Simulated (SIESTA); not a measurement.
**Worked example: self-consistent single point of a (101) slab of AlNi3 (cut from a parent of space group no. 221; 16 atoms in the cell) in SIESTA**

Method: GGA PBE, numerical atomic orbitals TZP, PseudoDojo PBE standard norm-conserving potentials (rewritten from UPF to PSML) (SIESTA).

Input as run:

```
# files in the folder: Al.psml Ni.psml (PseudoDojo PBE standard)
SystemName  AlNi3
SystemLabel AlNi3

NumberOfAtoms                16
NumberOfSpecies              2
%block ChemicalSpeciesLabel
  1 13 Al
  2 28 Ni
%endblock ChemicalSpeciesLabel
LatticeConstant              1.0 Ang
%block LatticeVectors
     3.505435000    0.000000000    0.000000000
     0.000000000    4.957433000    0.000000000
     0.000000000    0.000000000   22.719100000
%endblock LatticeVectors
AtomicCoordinatesFormat      Ang
%block AtomicCoordinatesAndAtomicSpecies
     0.000000000    3.895878042    8.245511120  1
     0.000000000    1.417161542   10.736705874  1
     0.000000000    3.895878042   13.227900627  1
     0.000000000    1.417161542   15.719095380  1
     1.752717500    2.656519792    7.000004620  2
     0.000000000    1.417161542    8.245511120  2
     1.752717500    0.177803292    7.000004620  2
     1.752717500    0.177803292    9.491108497  2
     0.000000000    3.895878042   10.736705874  2
     1.752717500    2.656519792    9.491108497  2
     1.752717500    2.656519792   11.982303250  2
     0.000000000    1.417161542   13.227900627  2
     1.752717500    0.177803292   11.982303250  2
     1.752717500    0.177803292   14.473498003  2
     0.000000000    3.895878042   15.719095380  2
     1.752717500    2.656519792   14.473498003  2
%endblock AtomicCoordinatesAndAtomicSpecies

XC.functional                GGA
XC.authors                   PBE
PAO.BasisSize                TZP
PAO.EnergyShift              0.005 Ry
MeshCutoff                   400 Ry
%block kgrid.MonkhorstPack
    6   0   0  0.0
    0   5   0  0.0
    0   0   1  0.0
%endblock kgrid.MonkhorstPack
OccupationFunction           FD
ElectronicTemperature        0.1 eV
Spin                         polarized
%block DM.InitSpin
  1 +0.00
  2 +0.00
  3 +0.00
  4 +0.00
  5 +2.00
  6 +2.00
  7 +2.00
  8 +2.00
  9 +2.00
  10 +2.00
  11 +2.00
  12 +2.00
  13 +2.00
  14 +2.00
  15 +2.00
  16 +2.00
%endblock DM.InitSpin

MaxSCFIterations             150
SCF.Mixer.Method             Pulay
SCF.Mixer.Weight             0.1
SCF.Mixer.History            6
SCF.DM.Tolerance             1.0E-05
Diag.ParallelOverK           true
WriteForces                  true
Charge.Mulliken              end
```

The program printed (abridged):

```
reinit: Reading from file input.fdf

reinit: System Name: AlNi3
reinit: System Label: AlNi3

NOTE on units for spin output:
{S} is the spin magnetic moment, in units of the Bohr magneton,
assuming a g-factor for the electron spin of exactly 2.
The spin magnetic moment is then numerically equal to the charge inbalance,
in units of electrons, between the spin-up and -down channels.

coor:   Atomic-coordinates input format  =     Cartesian coordinates
coor:                                          (in Angstroms)

siesta: Atomic coordinates (Bohr) and species
siesta:      0.00000   7.36214  15.58176  1        1
siesta:      0.00000   2.67805  20.28943  1        2
siesta:      0.00000   7.36214  24.99711  1        3
siesta:      0.00000   2.67805  29.70479  1        4
siesta:      3.31216   5.02009  13.22809  2        5
siesta:      0.00000   2.67805  15.58176  2        6
siesta:      3.31216   0.33600  13.22809  2        7
siesta:      3.31216   0.33600  17.93560  2        8
siesta:      0.00000   7.36214  20.28943  2        9
siesta:      3.31216   5.02009  17.93560  2       10
siesta:      3.31216   5.02009  22.64327  2       11
siesta:      0.00000   2.67805  24.99711  2       12
siesta:      3.31216   0.33600  22.64327  2       13
siesta:      3.31216   0.33600  27.35095  2       14
siesta:      0.00000   7.36214  29.70479  2       15
siesta:      3.31216   5.02009  27.35095  2       16

siesta: System type = slab

initatomlists: Number of atoms, orbitals, and projectors:     16   368   288

siesta: ******************** Simulation parameters ****************************
redata: Spin configuration                          = collinear
redata: Time-Reversal Symmetry                      = T
redata: Number of Atomic Species                    =        2
redata: Mesh Cutoff                                 =   400.0000 Ry
redata: Net charge of the system                    =     0.0000 |e|
   [... lines left out ...]
diag: Used triangular part                          = Lower
diag: Absolute tolerance                            =  0.100E-15
diag: Orthogonalization factor                      =  0.100E-05
diag: Memory factor                                 =  1.0000

superc: Internal auxiliary supercell:     7 x     5 x     1  =      35
superc: Number of atoms, orbitals, and projectors:    560  12880  10080

                        Single-point calculation

superc: Internal auxiliary supercell:     7 x     5 x     1  =      35
superc: Number of atoms, orbitals, and projectors:    560  12880  10080

outcell: Unit cell vectors (Ang):
        3.505435    0.000000    0.000000
        0.000000    4.957433    0.000000
        0.000000    0.000000   22.719100

outcell: Cell vector modules (Ang)   :    3.505435    4.957433   22.719100
outcell: Cell angles (23,13,12) (deg):     90.0000     90.0000     90.0000
outcell: Cell volume (Ang**3)        :    394.8116
new_DM -- step:     1
Initializing Density Matrix...

Attempting to read DM from file... Failed...
DM filled with atomic data (user-defined):

InitMesh: MESH = 48 x 60 x 288 = 829440
InitMesh: Mesh cutoff (required, used) =   400.000   404.847 Ry

stepf: Fermi-Dirac step function
        iscf     Eharris(eV)        E_KS(eV)     FreeEng(eV)     dDmax    Ef(eV) dHmax(eV)
   scf:    1   -54724.184173   -54951.042405   -54951.657973  3.117761 -3.035265 42.284069
     spin moment: {S} , |S| = {        0.0        0.0   12.49825 }    12.49825
   scf:    2   -51020.149805   -53762.278239   -53762.701648  0.840189 -3.438689208.433654
     spin moment: {S} , |S| = {        0.0        0.0   11.89988 }    11.89988
   scf:    3   -55013.894225   -54970.381759   -54970.935004  0.791389 -4.009843 43.859313
     spin moment: {S} , |S| = {        0.0        0.0    9.58382 }     9.58382
   scf:    4   -55032.428946   -55009.065858   -55009.638607  0.165914 -4.172339 19.832115
     spin moment: {S} , |S| = {        0.0        0.0    9.38060 }     9.38060
   scf:    5   -54919.177056   -55002.706886   -55003.253850  0.237338 -4.445281 33.270396
     spin moment: {S} , |S| = {        0.0        0.0    8.66068 }     8.66068
   scf:    6   -55030.811714   -55030.623230   -55031.181750  0.161850 -4.551113  7.768240
   [... lines left out ...]
   scf:  125   -55035.285921   -55035.285875   -55035.859513  0.000078 -4.626027  0.000129
     spin moment: {S} , |S| = {        0.0        0.0    1.97854 }     1.97854
   scf:  126   -55035.285914   -55035.285895   -55035.859513  0.000038 -4.626024  0.000168
     spin moment: {S} , |S| = {        0.0        0.0    1.97906 }     1.97906
   scf:  127   -55035.286023   -55035.285959   -55035.859513  0.000035 -4.626020  0.000162
     spin moment: {S} , |S| = {        0.0        0.0    1.98036 }     1.98036
   scf:  128   -55035.285931   -55035.285945   -55035.859513  0.000024 -4.626023  0.000102
     spin moment: {S} , |S| = {        0.0        0.0    1.98001 }     1.98001
   scf:  129   -55035.285966   -55035.285955   -55035.859513  0.000011 -4.626025  0.000096
     spin moment: {S} , |S| = {        0.0        0.0    1.98019 }     1.98019
   scf:  130   -55035.285962   -55035.285959   -55035.859513  0.000004 -4.626026  0.000115
     spin moment: {S} , |S| = {        0.0        0.0    1.98025 }     1.98025
SCF Convergence by DM+H criterion
max |DM_out - DM_in|         :     0.0000035973
max |H_out - H_in|      (eV) :     0.0001146307
SCF cycle converged after 130 iterations

Using DM_out to compute the final energy and forces

siesta: E_KS(eV) =           -55035.2860

siesta: E_KS - E_eggbox =    -55035.2860

siesta: Atomic forces (eV/Ang):
     1   -0.000000    0.000463   -0.524686
     2    0.000000    0.000138    0.012257
     3    0.000000    0.000872    0.084230
     4   -0.000000    0.001197   -0.029745
     5   -0.000000   -0.050898    0.490642
     6   -0.000000   -0.001690   -0.636588
     7   -0.000000    0.031892    0.490040
     8   -0.000000   -0.020831   -0.163283
     9    0.000000   -0.001064   -0.052115
    10   -0.000000    0.003797   -0.165020
    11   -0.000000   -0.074441   -0.030909
    12    0.000000   -0.000784   -0.083946
    13   -0.000000    0.058888   -0.031428
    14    0.000000    0.103564    0.489512
    15    0.000000   -0.001271   -0.338201
    16   -0.000000   -0.126743    0.489635
   Tot   -0.000000   -0.076911    0.000395
   Max    0.636588
   Res    0.197312    sqrt( Sum f_i^2 / 3N )
   Max    0.636588    constrained

Stress tensor Voigt[x,y,z,yz,xz,xy] (kbar):       -1.36      -10.81       -5.83       -0.01       -0.00       -0.00
(Free)E + p*V (eV/cell)   -55034.3810
Target enthalpy (eV/cell)   -55035.8595

siesta: Program's energy decomposition (eV):
siesta: Ebs     =     -8383.320460
siesta: Eions   =     70028.965184
siesta: Ena     =      4545.507820
siesta: Ekin    =     25985.235560
siesta: Enl     =     -8652.845611
siesta: Eso     =         0.000000
siesta: Edftu   =         0.000000
siesta: DEna    =       237.837189
siesta: DUscf   =         4.500586
siesta: DUext   =         0.000000
siesta: Ex      =     -6749.032286
siesta: Ec      =      -377.524033
siesta: Exc     =     -7126.556319
siesta: Eharris =    -55035.285962
siesta: Etot    =    -55035.285959
siesta: FreeEng =    -55035.859513

siesta: Atomic forces (eV/Ang):
siesta:      1   -0.000000    0.000463   -0.524686
siesta:      2    0.000000    0.000138    0.012257
siesta:      3    0.000000    0.000872    0.084230
   [... lines left out ...]
siesta: Cell volume =        394.811592 Ang**3
siesta:           5.99999334          4.77144057  kBar
   [... lines left out ...]

             -0.086  -0.095  -0.073  -0.084   0.009  -0.011   0.041   0.005

              0.045
  16  8.731   0.967  -0.183  -0.151   0.352   1.002   1.002   1.002   0.178
              0.169   0.158   0.915   0.951   0.917   0.874   0.932  -0.083

             -0.072  -0.075  -0.084  -0.075   0.017   0.008  -0.005   0.029

             -0.015

mulliken: Qtot =      113.010

Mulliken Atomic Populations:
Atom #   charge [q] valence [e]      Sz [e]  Species
     1    -1.628553    4.628553   -0.059656  Al
     2    -1.688936    4.688936   -0.049825  Al
     3    -1.763287    4.763287   -0.031240  Al
     4    -0.744163    3.744163   -0.024143  Al
     5     0.528006   17.471994    0.346555  Ni
     6     0.366887   17.633113    0.257400  Ni
     7     0.528095   17.471905    0.346555  Ni
     8     0.431247   17.568753    0.193373  Ni
     9     0.495561   17.504439    0.136308  Ni
    10     0.431258   17.568742    0.193380  Ni
    11     0.490655   17.509345    0.123850  Ni
    12     0.488757   17.511243    0.104067  Ni
    13     0.490641   17.509359    0.123845  Ni
    14     0.450606   17.549394    0.086979  Ni
    15     0.672642   17.327358    0.145821  Ni
    16     0.450585   17.549415    0.086984  Ni
 Total     0.000000                1.980252

siesta: Electric dipole (a.u.)  =   -0.000000   -0.000000   -0.127963
siesta: Electric dipole (Debye) =   -0.000000   -0.000000   -0.325250
```

The run converged in 130 iterations.

The starting cell comes from a database of computed structures (which also holds hypothetical and non-ambient phases and stackings), without a prior relaxation at this level. The slab is cut from that crystal, and its faces are unrelaxed. Its lattice was rescaled in the plane by a random factor within 2.5 % of one. The moments shrank to a small part of their start, a low-spin state that need not be the lowest. Values carry the incompleteness of an atom-centred basis.

Cost on one core of a shared machine: roughly 40 min.
